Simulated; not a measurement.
(MgTe)3/(CdSe)3 zinc blende (110) superlattice on GaSb (MgTe and CdSe held in this type, which need not be the stable form) (the substrate's cell is 0.3 % off cubic on its mesh, so the two in-plane strains differ), space group Pmm2.

```
CELL_PARAMETERS angstrom
      4.39963     0.00000     0.00000
      0.00000     6.20110     0.00000
      0.00000     0.00000    13.73065
ATOMIC_POSITIONS crystal
  Mg 0.00000 0.97624 0.99420
  Te 0.50000 0.24700 0.99998
  Mg 0.50000 0.48277 0.17325
  Te 0.00000 0.75374 0.17325
  Mg 0.00000 0.97624 0.35230
  Te 0.50000 0.24700 0.34651
  Cd 0.50000 0.51155 0.51477
  Se 0.00000 0.76020 0.51377
  Cd 0.00000 0.01335 0.67325
  Se 0.50000 0.26016 0.67325
  Cd 0.50000 0.51155 0.83173
  Se 0.00000 0.76020 0.83273
```

The numbers are results of PBE (plane waves to 420 eV, PAW), not measurements. Scalar-relativistic, without spin–orbit coupling; with elements this heavy it can move edges by tenths of an eV. Its k-point mesh 6×4×2, Fermi–Dirac width 0.01 eV.

List the levels next to the gap at Γ of this cell's own (folded) zone, from the top of the valence band (the table ends after a fixed count of bands, which can cut a degenerate set).


| band | E − E_v (eV) |
|---|---|
| v4 | -0.320 |
| v3 | -0.286 |
| v2 | -0.189 |
| v1 | 0.000 |
| c1 | 1.050 |
| c2 | 2.644 |
| c3 | 2.955 |
| c4 | 3.281 |
